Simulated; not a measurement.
A 65-atom cell of Zn interstitial in zinc-blende GaP, charge +2, off equilibrium (a step of a relaxation). Computed with PBE, PAW (plane waves to 420 eV). 2×2×2 shifted k-points, no spin polarisation. The relaxation began from host sites, with small random moves. Other starts of this defect can end lower.

```
65
Lattice="11.015 0.000 0.000 0.000 0.000 -11.015 0.000 11.015 0.000" Properties=species:S:1:pos:R:3 pbc="T T T"
Ga    -0.061    -0.029     0.078
Ga    -0.033     2.802    -2.827
Ga     2.803     2.814     0.099
Ga     2.844    -0.042    -2.791
P      1.384     4.138    -1.365
P      1.375     1.379    -4.116
P      4.134     1.367    -1.390
P      4.151     4.148    -4.135
Ga    -0.020     5.511     0.014
Ga    -0.022     8.246    -2.785
Ga     2.769     8.269     0.015
Ga     2.778     5.514    -2.770
P      1.391     9.636    -1.387
P      1.383     6.879    -4.130
P      4.129     6.895    -1.374
P      4.170     9.602    -4.179
Ga    -0.027    -0.025    -5.510
Ga    -0.031     2.791    -8.243
Ga     2.785     2.787    -5.511
Ga     2.782    -0.025    -8.249
P      1.381     4.133    -6.883
P      1.383     1.373    -9.631
P      4.130     1.378    -6.879
P      4.181     4.168    -9.590
Ga     0.001     5.519    -5.520
Ga     0.008     8.251    -8.244
Ga     2.757     8.244    -5.528
Ga     2.754     5.526    -8.250
P      1.382     9.643    -6.879
P      1.377     6.890    -9.643
P      4.144     6.884    -6.886
P      4.145     9.625    -9.626
Ga     5.522    -0.025     0.028
Ga     5.514     2.772    -2.766
Ga     8.264     2.777     0.026
Ga     8.245    -0.037    -2.785
P      6.885     4.126    -1.375
P      6.885     1.381    -4.129
P      9.635     1.386    -1.377
P      9.605     4.171    -4.165
Ga     5.522     5.527    -0.008
Ga     5.517     8.252    -2.759
Ga     8.251     8.251    -0.004
Ga     8.247     5.524    -2.748
P      6.889     9.635    -1.373
P      6.887     6.885    -4.135
P      9.643     6.885    -1.376
P      9.628     9.623    -4.139
Ga     5.528    -0.004    -5.519
Ga     5.529     2.749    -8.236
Ga     8.256     2.759    -5.514
Ga     8.252     0.000    -8.243
P      6.889     4.141    -6.877
P      6.891     1.378    -9.637
P      9.639     1.376    -6.884
P      9.629     4.152    -9.627
Ga     5.519     5.520    -5.516
Ga     5.525     8.255    -8.254
Ga     8.255     8.246    -5.512
Ga     8.253     5.519    -8.250
P      6.891     9.629    -6.884
P      6.889     6.883    -9.632
P      9.636     6.890    -6.884
P      9.602     9.600    -9.597
Zn     1.321     1.342    -1.359
```

Which atoms (counted from 1) feel the largest forces, and how much energy is released by the end of this relaxation?


```tsv
atom	Fx	Fy	Fz	size (eV/Å)
Ga1	-0.69	-0.93	0.57	1.29
Ga2	-0.68	0.79	-0.43	1.12
Ga4	0.37	-0.64	-0.71	1.03
Ga3	0.53	0.38	0.09	0.66
P7	0.08	0.21	0.38	0.44
```
Relaxation lowers the energy by 0.20 eV.
